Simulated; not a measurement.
Si: tensor shear ε_xy = +0.57 %

The parent structure is Si in the diamond structure (space group Fd-3m, No. 227; a = 5.444 Å). Axes: x, y, z lie along the cube axes.

Modification: a pure shear with ε_xy = ε_yx = 0.0057; the atoms relax in the strained cell.

Method: r2SCAN/PAW, no SOC. Γ-centred 10×10×10 mesh, Fermi–Dirac width 0.05 eV.

| quantity | base | changed | shift |
|---|---|---|---|
| volume per atom | 20.17 Å³ | 20.17 Å³ | 0.00 Å³ |
| space group | Fd-3m (No. 227) | Imma (No. 74) | – |
| shortest interatomic distance | 2.357 Å | 2.353 Å | -0.004 Å |
| energy relative to the base (free energy F) | 0 meV/atom | +0.7 meV/atom | +0.7 meV/atom |
| pressure (mean of the normal stresses, compression positive) | 0.00 GPa | 0.00 GPa | 0.00 GPa |
| band gap | 0.78 eV | 0.72 eV | -0.06 eV |
| gap character | – | indirect, Γ → Γ–X (80 % along) | – |
| smallest direct gap | 2.74 eV | 2.62 eV | -0.12 eV |
| valence-band top at Γ (three highest levels, from the VBM) | 0.00, 0.00, 0.00 eV | 0.00, -0.05, -0.11 eV | – |
| stress (xx, yy, zz, yz, xz, xy; compression positive) | – | (0.00, 0.00, -0.01, 0.00, 0.00, -0.93) GPa | – |

Final structure:

```yaml
crystal:
  lattice:
    - [0.01552, 2.72216, 2.72216]
    - [2.72216, 0.01552, 2.72216]
    - [2.73767, 2.73767, 0.00000]
  atoms:
    - { symbol: Si, position: [0.00072, 0.00072, 0.99928] }
    - { symbol: Si, position: [0.24928, 0.24928, 0.25072] }
```

Semilocal Kohn–Sham gaps tend to fall short of experiment. No phonon test of stability was made. k-point labels follow each cell's own Brillouin zone.
